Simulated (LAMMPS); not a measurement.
Quenches with several potentials: a melt of Al (fcc), cooled from 1400 K to 300 K at 1e+12 K/s, at zero pressure.

The levels:
- EAM-type AlCu.adp: classical MD, pair style adp, file AlCu.adp (LAMMPS); Apostol and Mishin, Phys Rev B 83, 054116 (2011)
- EAM-type AlCu.eam.alloy: classical MD, pair style eam/alloy, file AlCu.eam.alloy (LAMMPS); Cai and Ye, Phys Rev B, 54, 8398-8410 (1996)
- EAM-type Al_jnp.eam: classical MD, pair style eam, file Al_jnp.eam (LAMMPS); Jacobsen, Norskov and Puska, Phys Rev B, 35, 7423 (1987)
- EAM-type Al_zhou.eam.alloy: classical MD, pair style eam/alloy, file Al_zhou.eam.alloy (LAMMPS); Zhou et al, Acta Mater, 49, 4005 (2001)
- EAM-type NiAlH_jea.eam.alloy: classical MD, pair style eam/alloy, file NiAlH_jea.eam.alloy (LAMMPS); Moody and Baskes, Modell Sim Mater Sci Eng, 3, 289-307 (1995)
- MEAM AlSiMgCuFe.meam: classical MD, pair style meam, file AlSiMgCuFe.meam (LAMMPS); Jelinek, Groh, Horstemeyer, Houze, Kim, Wagner, Moitra and Baskes, Phys Rev B, 85, 245102 (2012)
- MEAM MoCoNiVFeAlCr_2nn.meam: classical MD, pair style meam, file MoCoNiVFeAlCr_2nn.meam (LAMMPS); Wang, J., Kwon, H., Kim, H.S. et al. A neural network model for high entropy alloy design. npj Comput Mater 9, 60 (2023).

```csv
potential,state,density,coordination number,most common Al-Al-Al angle,energy above the fcc crystal,rough cost (ms per atom and simulated ps)
EAM-type AlCu.adp,glass,2.57 g/cm³ (one sample),12.9 (counted to 3.78 Å),"at the 3° bin centred on 58.5°, after smoothing over three bins (mean of all 96°)",0.061 eV/atom,3 to 10
EAM-type AlCu.eam.alloy,crystallised,2.61 g/cm³ (one sample),12.0 (counted to 3.54 Å),"at the 3° bin centred on 58.5°, after smoothing over three bins (mean of all 97°)",-,1 to 3
EAM-type Al_jnp.eam,crystallised,2.76 g/cm³ (one sample),12.0 (counted to 3.42 Å),"at the 3° bin centred on 58.5°, after smoothing over three bins (mean of all 97°)",0.013 eV/atom,1 to 3
EAM-type Al_zhou.eam.alloy,crystallised,2.56 g/cm³ (one sample),11.9 (counted to 3.50 Å),"at the 3° bin centred on 58.5°, after smoothing over three bins (mean of all 97°)",0.009 eV/atom,3 to 10
EAM-type NiAlH_jea.eam.alloy,liquid,2.38 g/cm³ (one sample),11.9 (counted to 3.78 Å),"at the 3° bin centred on 55.5°, after smoothing over three bins (mean of all 96°)",-,0.3 to 1
MEAM AlSiMgCuFe.meam,crystallised (not as fcc),2.39 g/cm³ (one sample),9.0 (counted to 3.38 Å),"at the 3° bin centred on 58.5°, after smoothing over three bins (mean of all 100°)",-0.049 eV/atom,10 to 30
MEAM MoCoNiVFeAlCr_2nn.meam,glass,2.56 g/cm³ (one sample),11.0 (counted to 3.46 Å),"at the 3° bin centred on 58.5°, after smoothing over three bins (mean of all 97°)",0.081 eV/atom,10 to 30
```

Costs are rough: whole-run CPU time with set-up and analysis, from shared machines, in bands a factor of about three wide.

Caution (rows EAM-type AlCu.eam.alloy; EAM-type Al_jnp.eam; EAM-type Al_zhou.eam.alloy; MEAM AlSiMgCuFe.meam): the cell keeps the atom count and shape of the starting crystal, which eases freezing.

Caution: with MEAM AlSiMgCuFe.meam the melt froze into a phase that isn't fcc, with fewer neighbours and a lower density than in the other crystallised rows. This potential puts that phase below fcc in energy, which is a fault of the potential: real aluminium is fcc.

Caution: the potential EAM-type NiAlH_jea.eam.alloy is made for Ni, Ni3Al and hydrogen in them.
